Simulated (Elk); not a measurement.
**How far to go with the basis cutoff: BP (R3m, 2 atoms in the cell)**

```yaml
crystal:
  lattice:
    - [0.00000, 2.28135, 2.28135]
    - [2.28135, 0.00000, 2.28135]
    - [2.28135, 2.28135, 0.00000]
  atoms:
    - { symbol: B, position: [0.00633, 0.00633, 0.00633] }
    - { symbol: P, position: [0.25000, 0.25000, 0.25000] }
```

Method: PBE, all-electron FP-LAPW, Elk's shipped species files, default APW+lo basis in Elk.

Base settings: xctype = 20; rgkmax = 7; stype = 3; swidth = 0.00183747 Ha; ngridk = 3 3 3; rmtscf = 0.85.

The mesh stays at the base's, so the ladder's end is converged at best in this setting alone.

Only quantities that move along the ladder and can be compared are tabulated; the gap is left out on so coarse a mesh.

The starting cell has typed, rounded lattice constants, without a prior relaxation at this level. Its lattice was rescaled by up to half a per cent. One atom was moved a little off its site on purpose. Values depend on the basis (sphere radii, cutoffs, local orbitals), which need not be converged.

| rgkmax | free energy less the last step's (meV/atom) |
|---|---|
| 4.14 | 500.91 |
| 4.43 | 362.65 |
| 4.7 | 265.97 |
| 4.95 | 165.16 |
| 5.19 | 122.01 |
| 5.42 | 68.82 |
| 5.86 | 33.56 |
| 6.26 | 14.92 |
| 6.64 | 8.79 |
| 7 | 5.02 |
| 7.34 | 2.38 |
| 7.67 | 1.36 |
| 8.13 | 0.57 |
| 8.57 | 0.25 |
| 9.26 | 0.07 |
| 9.9 | 0.00 |

Coarsest rgkmax that holds the free energy within 1 meV/atom of the last step, with all finer ones: 8.13; the step before is off by 1.4 meV/atom.

Left out of this page: 1 run of the series stopped by limits of time or memory.
